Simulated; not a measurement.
A 16-atom cell of (Zn,Cd)Se started in the zinc blende structure, site fractions Zn 0.875, Cd 0.125, short-range order -0.14 in the first shell of the mixed sites (0 is random, a negative value favours unlike neighbours), space group F-43m at the end, an ordered arrangement that its symmetry holds. The mixed sublattice has 8 sites.

The mixing enthalpy is taken against the end members in the zinc blende type (which need not be the stable form of CdSe), relaxed in the same cell and mesh.

Methods: PBE (plane waves to 420 eV, PAW); HSE06 (plane waves to 420 eV, PAW). Geometries and values that name no level are of the first. No spin–orbit coupling; PBE gaps are too small against experiment. Its k-point mesh 4×4×4, Fermi–Dirac width 0.01 eV. HSE06 ran on meshes of its own (3×3×3); its edges and gaps are taken over the mesh and over extra points off it, mostly where PBE has its edges.

| cell | energy at zero smearing (eV) |
|---|---|
| ZnSe | -70316.291 |
| CdSe | -109798.369 |
| CdZn7Se8 | -75251.389 |

Task: Work out the mixing enthalpy per mixed site and the interaction parameter Ω of a regular solution.

Result: With x = 1/8 of the second end member, ΔH = [-75251.389 − 7/8 × (-70316.291) − 1/8 × (-109798.369)] / 8 = 20 meV against the separate end members. Ω = ΔH / x(1 − x) = 185 meV.
